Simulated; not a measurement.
## 4H silicon carbide: the defect Sc_Si

All values below come from PBE, PAW (plane waves to 420 eV). The supercell holds 96 host sites (3×2×1 repeats of an orthorhombic cell, twice the hexagonal unit cell), with a 2×2×2 shifted k-point sampling for the final energies. Site at the start: the Si(k) site. Energies of charged states are corrected for periodic images (point charge plus alignment at distant sites). Dielectric constants: PBE linear response of the host. Host gap at this level: 2.23 eV. Finite-size and sampling errors can reach tenths of an eV here. Levels are measured in PBE's own, too narrow, gap. Spin–orbit coupling is left out. Each state is the lowest found from its start.

Formation energies E_f are given with the Fermi level at the valence-band maximum. Chemical conditions: C-rich (Δμ(Si) = -0.41 eV, Δμ(Sc) = -0.99 eV, bounded by Sc5Si3 (P6_3/mcm); only phases computed here count, gases as isolated molecules at 0 K); Si-rich (Δμ(Si) = 0.00 eV, Δμ(Sc) = -1.23 eV, bounded by Sc5Si3 (P6_3/mcm); only phases computed here count, gases as isolated molecules at 0 K). Reference phases: Sc: hcp Sc, Si: silicon.

```tsv
charge	moment (μB)	largest move off a lattice site (Å)	image correction with alignment (eV)	E_f, C-rich (eV)	E_f, Si-rich (eV)
+1*	not spin-polarised	0.30	–	–	–
0	1.0	0.28	0.00	3.22	3.87
−1	not spin-polarised	0.25	0.07	3.49	4.15
```

* At this level the carrier isn't localised at the defect: at charge +1 holes occupy the valence band. Such a state is shallow or no state of the defect, and this cell gives it no level.

Each charge has one start here, on the Si(k) site; the hexagonal Si site isn't compared.

Transition levels above the valence-band maximum: ε(0/−1) = 0.27 eV. On the lower envelope of the bound states, inside the gap: (0/−1) at 0.27 eV.

Flagged in the runs: a host whose relaxation on this sampling wasn't shown to rest, a strain field that reaches the edge of the cell.
